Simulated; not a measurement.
System: interstitial H in AlRu (Pm-3m) (neutral cell). The step: one H atom jumps by itself; the atom moves 1.19 Å along (-0.28, 0.00, -0.28) of the unit cell; the moving atom starts with neighbours 2 Al at 1.84; 2 Ru at 1.69 Å and ends with 2 Al at 1.84; 2 Ru at 1.69 Å. A PBE band (plane-wave PAW, a 2×2×2 k-point mesh shifted by half a step, 54 host sites, 22 SCF runs with any check of the saddle's order, static, no finite-size correction) gives a forward barrier of 0.17 eV. The saddle point's order was not checked, and it lies on a symmetry element of the cell, where a band can be held. Sites that were not tried may lie lower.

Single points at the band's start and saddle point can refine it. Rough cost of one point, in units of the band's mean SCF on the same machine:

```json
[
 {"Level": "PBE, a 3×3×3 k-point mesh shifted by half a step", "Cost of one point": "about 3"},
 {"Level": "r2SCAN at 500 eV, a 2×2×2 k-point mesh shifted by half a step", "Cost of one point": "about 3"}
]
```

Which of these move the barrier by more than 0.1 eV, and how far does each move it?

Not one does. PBE, a 3×3×3 k-point mesh shifted by half a step: +0.02 eV; r2SCAN at 500 eV, a 2×2×2 k-point mesh shifted by half a step: +0.01 eV. Each functional is compared with PBE at the same k-points.

The program is an electronic-structure code.
